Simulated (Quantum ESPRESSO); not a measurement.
## Input and output of a self-consistent single point for GeTe (R3m, 2 atoms in the cell) (Quantum ESPRESSO)

Method of the run: PBE, PSlibrary PAW (PBE) pseudopotentials (plane waves; Quantum ESPRESSO 7.5).

This input was run:

```fortran
&control
 calculation = 'scf'
 prefix = 'scf'
 outdir = './work'
 pseudo_dir = './'
 tprnfor = .true.
 tstress = .true.
/
&system
 ibrav = 5
 A = 4.3182448817
 cosAB = 0.547378528065
 nat = 2
 ntyp = 2
 ecutwfc = 40
 ecutrho = 240
 occupations = 'fixed'
 nbnd = 7
/
&electrons
 conv_thr = 1.0d-9
/
ATOMIC_SPECIES
Ge    72.6300  Ge.pbe-n-kjpaw_psl.1.0.0.UPF
Te   127.6000  Te.pbe-n-kjpaw_psl.1.0.0.UPF
ATOMIC_POSITIONS crystal
Ge    0.9922300000    0.9922300000    0.9922300000
Te    0.5287770000    0.5287770000    0.5287770000
K_POINTS automatic
10 10 10  0 0 0
```

Output (repeated stretches shortened):

```
     file Te.pbe-n-kjpaw_psl.1.0.0.UPF: wavefunction(s)  5S 5P renormalized
     G-vector sticks info
     --------------------
     sticks:   dense  smooth     PW     G-vecs:    dense   smooth      PW
     Sum        1065     711    229                22317    12231    2223

     bravais-lattice index     =            5
     lattice parameter (alat)  =       8.1603  a.u.
     unit-cell volume          =     355.9757 (a.u.)^3
     number of atoms/cell      =            2
     number of atomic types    =            2
     number of electrons       =        10.00
     number of Kohn-Sham states=            7
     kinetic-energy cutoff     =      40.0000  Ry
     charge density cutoff     =     240.0000  Ry
     scf convergence threshold =      1.0E-09
     mixing beta               =       0.7000
     number of iterations used =            8  plain     mixing
     Exchange-correlation= SLA  PW   PBX  PBC
                           (   1   4   3   4   0   0   0)

     crystal axes: (cart. coord. in units of alat)
               a(1) = (   0.475721  -0.274658   0.835615 )
               a(2) = (   0.000000   0.549316   0.835615 )
               a(3) = (  -0.475721  -0.274658   0.835615 )

     reciprocal axes: (cart. coord. in units 2 pi/alat)
               b(1) = (  1.051036 -0.606816  0.398908 )
               b(2) = (  0.000000  1.213631  0.398908 )
               b(3) = ( -1.051036 -0.606816  0.398908 )

     ./Ge.pbe-n-kjpaw_psl.1.0.0.UPF
     Pseudo is Projector augmented-wave + core cor, Zval =  4.0
     Shape of augmentation charge: PSQ
     Using radial grid of 1207 points,  4 beta functions with:
     Q(r) pseudized with 0 coefficients

     ./Te.pbe-n-kjpaw_psl.1.0.0.UPF
     Pseudo is Projector augmented-wave + core cor, Zval =  6.0
     Shape of augmentation charge: PSQ
     Using radial grid of 1245 points,  6 beta functions with:
     Q(r) pseudized with 0 coefficients

     atomic species   valence    mass     pseudopotential
     Ge                4.00    72.63000     Ge( 1.00)
     Te                6.00   127.60000     Te( 1.00)

      6 Sym. Ops. (no inversion) found

   Cartesian axes

     site n.     atom                  positions (alat units)
         1        Ge     tau(   1) = (   0.0000000  -0.0000000   2.4873667  )
         2        Te     tau(   2) = (   0.0000000  -0.0000000   1.3255619  )

     number of k points=   116

     Number of k-points >= 100: set verbosity='high' to print them.

     Dense  grid:    22317 G-vectors     FFT dimensions: (  45,  45,  45)

     Smooth grid:    12231 G-vectors     FFT dimensions: (  36,  36,  36)

     Initial potential from superposition of free atoms

     starting charge       9.9990, renormalised to      10.0000

     Self-consistent Calculation

     iteration #  1     ecut=    40.00 Ry     beta= 0.70
     Davidson diagonalization with overlap
     ethr =  1.00E-02,  avg # of iterations =  3.0

     Threshold (ethr) on eigenvalues was too large:
     Diagonalizing with lowered threshold

     Davidson diagonalization with overlap
     c_bands:  1 eigenvalues not converged
     ethr =  7.89E-05,  avg # of iterations =  6.2

     total energy              =    -526.73608415 Ry
     estimated scf accuracy    <       0.00748652 Ry

     iteration #  2     ecut=    40.00 Ry     beta= 0.70
     Davidson diagonalization with overlap
     ethr =  7.49E-05,  avg # of iterations =  1.2

     total energy              =    -526.73640530 Ry
     estimated scf accuracy    <       0.00069660 Ry

     iteration #  3     ecut=    40.00 Ry     beta= 0.70
     Davidson diagonalization with overlap
     c_bands:  1 eigenvalues not converged
     ethr =  6.97E-06,  avg # of iterations =  4.2

     total energy              =    -526.73649339 Ry
     estimated scf accuracy    <       0.00007716 Ry

   [... 2 blocks of this kind left out ...]

     iteration #  6     ecut=    40.00 Ry     beta= 0.70
     Davidson diagonalization with overlap
     ethr =  1.79E-09,  avg # of iterations =  2.5

     total energy              =    -526.73651798 Ry
     estimated scf accuracy    <          6.6E-09 Ry

     iteration #  7     ecut=    40.00 Ry     beta= 0.70
     Davidson diagonalization with overlap
     ethr =  6.59E-11,  avg # of iterations =  3.9

     End of self-consistent calculation

     Number of k-points >= 100: set verbosity='high' to print the bands.

     highest occupied, lowest unoccupied level (ev):     6.7517    7.2223

!    total energy              =    -526.73651798 Ry
     estimated scf accuracy    <          3.0E-10 Ry

     The total energy is the sum of the following terms:
     one-electron contribution =       8.37933822 Ry
     hartree contribution      =       1.22282369 Ry
     xc contribution           =     -23.15765188 Ry
     ewald contribution        =     -25.66709150 Ry
     one-center paw contrib.   =    -487.51393652 Ry

     convergence has been achieved in   7 iterations

     Forces acting on atoms (cartesian axes, Ry/au):

     atom    1 type  1   force =     0.00000000    0.00000000    0.01880157
     atom    2 type  2   force =     0.00000000    0.00000000   -0.01880157

     Total force =     0.026589     Total SCF correction =     0.000002

          total   stress  (Ry/bohr**3)                   (kbar)     P=       42.68
   0.00031533   0.00000000  -0.00000000           46.39        0.00       -0.00
  -0.00000000   0.00031533   0.00000000           -0.00       46.39        0.00
  -0.00000000   0.00000000   0.00023967           -0.00        0.00       35.26

   JOB DONE.
```

The run converged in 7 iterations.

The starting cell comes from a database of computed structures (which also holds hypothetical and non-ambient phases and stackings), without a prior relaxation at this level. Its lattice was rescaled by a random factor within 2.5 % of one. Spin-orbit coupling is off. With a pressure of about 4 GPa the cell is away from its equilibrium volume at this level.
